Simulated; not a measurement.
Competing configurations of interstitial H in zinc-blende CdTe, charge +1, each relaxed. Neighbours of the defect centre in Å:

A. started at void with 4Cd nearest: Te 1.69, Cd 2.34
B. started at void with 4Te nearest: Te 1.68, Cd 3.11, Cd 3.11, Cd 3.11, Te 3.26, Te 3.26, Te 3.26

Method: PBE, PAW (plane waves to 420 eV). Cell and caveats: 64-site cell; 2×2×2 shifted k-points; host gap 0.58 eV; charged states image-corrected; no spin–orbit coupling; finite-size errors of tenths of an eV; flagged in the runs: for some of the defects a strain field that reaches the edge of the cell.

A is the lowest of those found; B lies 0.15 eV above it.
